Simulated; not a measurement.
Antifluorite Li2Se, treated with PBEsol+SOC (plane waves, PAW).

Run with plane-wave cutoff 520 eV, 10×10×10 k mesh, Fermi–Dirac smearing 0.01 eV, PAW data made under PBE.

The cell has the measured lattice: a = 6.0019 Å, b = 6.0019 Å, c = 6.0019 Å, α = 90.00°, β = 90.00°, γ = 90.00°.

**Question.** Predict the band gap and smallest direct gap on the k points sampled.

**Answer.** 
- band gap = 2.71 eV (indirect)
- smallest direct gap on the k points sampled = 3.11 eV

Note: cell and atoms aren't relaxed at this level (pressure -0.9 GPa).

Computed values are for the static lattice.

The program is a quantum-chemistry and plane-wave code.
